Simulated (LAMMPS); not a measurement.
Cu (fcc) at 2170 K and zero pressure, started from the melt, with several potentials, in cells of 2048 atoms (AlCu.adp), 4000 atoms (Cu_mishin1.eam.alloy and smf7) and 256 atoms (SNAP). Small periodic cells slow diffusion, so part of SNAP's lower diffusion coefficient comes from its small cell.

Models:
- EAM-type AlCu.adp: classical MD, pair style adp, file AlCu.adp (LAMMPS); Apostol and Mishin, Phys Rev B 83, 054116 (2011)
- EAM-type Cu_mishin1.eam.alloy: classical MD, pair style eam/alloy, file Cu_mishin1.eam.alloy (LAMMPS); Mishin, Phys Rev B, 63, 224106 (2001)
- EAM-type smf7: classical MD, pair style eam, the elements' _smf7.eam files (smf7) (LAMMPS); Foiles, Phys Rev B 32, 7685 (1985)
- SNAP Cu_Zuo_JPCA2020.snap: MD with a machine-learned potential, pair style snap, file Cu_Zuo_JPCA2020.snap (LAMMPS); Y. Zuo, C. Chen, X, Li, Z. Deng, Y. Chen, J. Behler, G. Csányi, A. V. Shapeev, A. P. Thompson, M. A. Wood, S. P. Ong, "Performance and Cost Assessment of Machine Learning Interatomic Potentials" J. Phys. Chem. A 124, 4, 731-745 (2020)

```csv
potential,state,volume,first peak of g(r),coordination number,self-diffusion coefficient of Cu (not corrected for cell size),viscosity,mean frequency of the atoms' motion,rough cost (ms per atom and simulated ps)
EAM-type AlCu.adp,liquid,14.491 ± 0.004 Å³/atom,"2.48 Å, height 2.4",12.8 (counted to 3.58 Å),(10.0 ± 0.2) × 10^-5 cm²/s,1.8 ± 0.2 mPa s,4.2 THz,3 to 10
EAM-type Cu_mishin1.eam.alloy,liquid,14.485 ± 0.002 Å³/atom,"2.47 Å, height 2.3",12.5 (counted to 3.54 Å),(1.06 ± 0.01) × 10^-4 cm²/s,-,4.2 THz,0.3 to 1
EAM-type smf7,liquid,14.755 ± 0.003 Å³/atom,"2.46 Å, height 2.3",12.6 (counted to 3.58 Å),(1.14 ± 0.02) × 10^-4 cm²/s,1.44 ± 0.10 mPa s,3.9 THz,0.3 to 1
SNAP Cu_Zuo_JPCA2020.snap,liquid,14.44 ± 0.01 Å³/atom,"2.40 Å, height 2.3",13.3 (counted to 3.66 Å),(8.6 ± 0.5) × 10^-5 cm²/s,-,4.3 THz,100 to 300
```

Costs are rough: whole-run CPU time with set-up and analysis, from shared machines, in bands a factor of about three wide.

Caution (row SNAP Cu_Zuo_JPCA2020.snap): a run this short can hold a crystal over, or a liquid under, the potential's own melting point, which these runs don't give.

States go by the mean squared displacement: a species diffuses where it passes 1.5 Å², still rises and gives D over 1e-6 cm²/s; a crystal has left its structure where atoms lie 0.35 Å off their sites on average or a cubic box changes its shape by 3 %, or the axial ratios of another lie 8 % off the starting cell's, which the potential's own relaxation can also do.

Errors of D are the spread over four groups of atoms in one short run; a floor of about 5 %, a picked value, is safer.

Errors shown are sampling errors alone.
